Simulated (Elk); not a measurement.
Elk run on Na (P6_3/mmc, 4 atoms in the cell): self-consistent single point.

Computed with Elk 10.2.4 with PBEsol, all-electron FP-LAPW, Elk's shipped species files, default APW+lo basis.

```
CELL_PARAMETERS angstrom
      4.61321     0.00000     0.00000
     -2.30660     3.99516     0.00000
      0.00000     0.00000     8.66013
ATOMIC_POSITIONS crystal
  Na 0.66667 0.33333 0.75000
  Na 0.33333 0.66667 0.25000
  Na 0.00000 0.00000 0.00000
  Na 0.00000 0.00000 0.50000
```

Reference input (self-consistent single point, DFT, PBE, all-electron FP-LAPW, Elk's shipped species files, default APW+lo basis): xctype = 20; swidth = 0.00367493 Ha; ngridk = 6 6 3; maxscl = 100. This run's input differs from it in these lines:

```diff
@@ -4,3 +4,3 @@
 xctype
-  20
+  22
```

Output (repeated stretches shortened):

```
│ Self-consistent loop started │
│ Loop number : 1 │
 total energy                :     -648.233868867
│ Loop number : 2 │
 total energy                :     -648.235221769
RMS change in Kohn-Sham potential (target) :    1.014858553     (  0.1000000000E-05)
Absolute change in total energy (target)   :   0.1352902464E-02 (  0.1000000000E-03)
│ Loop number : 3 │
 total energy                :     -648.261258539
RMS change in Kohn-Sham potential (target) :   0.5127145367     (  0.1000000000E-05)
Absolute change in total energy (target)   :   0.2637499586E-01 (  0.1000000000E-03)
│ Loop number : 4 │
   [... lines left out ...]
Absolute change in total energy (target)   :   0.1218227727E-02 (  0.1000000000E-03)
│ Loop number : 10 │
 total energy                :     -648.249188138
RMS change in Kohn-Sham potential (target) :   0.5783499444E-05 (  0.1000000000E-05)
Absolute change in total energy (target)   :   0.3127235202E-03 (  0.1000000000E-03)
│ Loop number : 11 │
 total energy                :     -648.249182655
RMS change in Kohn-Sham potential (target) :   0.3614446441E-06 (  0.1000000000E-05)
Absolute change in total energy (target)   :   0.8366409838E-04 (  0.1000000000E-03)
Convergence targets achieved

│ Loop number : 12 │

Energies :
 Fermi                       :     0.271352521242E-02
 total energy                :     -648.249181828

Density of states at Fermi energy :    45.55972523
 (states/Hartree/unit cell)

Estimated indirect band gap :   0.4191517561E-02
 from k-point      3 to k-point     11
Estimated direct band gap   :   0.7542873018E-02
 at k-point      7

Charges :
 core                        :    8.000000000
 valence                     :    36.00000000
 interstitial                :    3.828707734
 muffin-tins (core leakage)
  species :    1 (Na)
   atom    1                 :    10.04004666     ( -0.4440892099E-15)
   atom    2                 :    10.04004666     ( -0.4440892099E-15)
   atom    3                 :    10.04559947     (  0.8881784197E-15)
   atom    4                 :    10.04559947     (  0.8881784197E-15)
 total in muffin-tins        :    40.17129227
 total calculated charge     :    43.99868042
 total charge                :    44.00000000
 error                       :   0.1319577549E-02

│ Self-consistent loop stopped │
```

The run converged in 12 iterations. The count includes the last loop, which Elk runs after its targets are met. 

The starting cell comes from a database of computed structures (which also holds hypothetical and non-ambient phases and stackings), without a prior relaxation at this level. Values depend on the basis (sphere radii, cutoffs, local orbitals), which need not be converged. The log's line on a gap gives a spacing of levels on this mesh, which the program prints for metals too.
